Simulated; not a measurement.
What biaxial strain −2.33 %, plane normal [001], relaxed out of plane does to Si

Base system: Si in the diamond structure (space group Fd-3m, No. 227; a = 5.470 Å). Axes: x, y, z lie along the cube axes.

Modification: compressive biaxial strain of 2.33 % in the plane normal to [001], as in epitaxy on a mismatched substrate; the out-of-plane cell vector and the atoms relax.

Calculations: Kohn–Sham DFT with the PBE functional, run with PAW and 420 eV plane waves, without spin-orbit coupling, earlier PAW set. Settings: 10×10×10 k-points, 0.05 eV Fermi–Dirac smearing.

- Volume per atom = 19.85 Å³ (base 20.46 Å³)
- Space group = I4_1/amd (No. 141) (base Fd-3m (No. 227))
- Shortest interatomic distance = 4.433 bohr (base 4.476 bohr)
- Energy relative to the base (free energy F) = +12 meV/atom
- Pressure (mean of the normal stresses, compression positive) = 2.79 GPa (base 0.00 GPa)
- Band gap = 0.34 eV (base 0.61 eV)
- Gap character = indirect, Γ → Γ–X (87 % along)
- Smallest direct gap = 2.42 eV (base 2.55 eV)
- Electron mass = 0.92 mₑ along k, 0.20 mₑ across (off the special points) (base 0.94 mₑ along k, 0.20 mₑ across (off the special points))
- Valence-band top at Γ (three highest levels, from the VBM) = 0.00, 0.00, -0.30 eV (base 0.00, 0.00, 0.00 eV)
- Valley order (the lowest conduction-band minima on the path, energy above the VBM, named in the base's zone) = a point along [100], about 1.0 Å⁻¹ from Γ 0.34 eV; a point along [001], about 1.0 Å⁻¹ from Γ 0.70 eV; L along [1-1-1] 1.39 eV (base a point along ⟨100⟩, about 1.0 Å⁻¹ from Γ 0.61 eV; L along ⟨111⟩ 1.46 eV)
- Out-of-plane strain = +1.73 %
- Ratio −ε⊥/ε∥ = 0.74
- Mean in-plane stress (compression positive) = +4.2 GPa

Cost of the whole job for the changed cell (relaxation, final SCF and bands): around 5 core-seconds (rough).

Effective masses come from finite differences of ±0.01 Å⁻¹. Along k means along the line from Γ to the band edge. No phonon test of stability was made. Labels are those of the standard path for the cell's own space group.
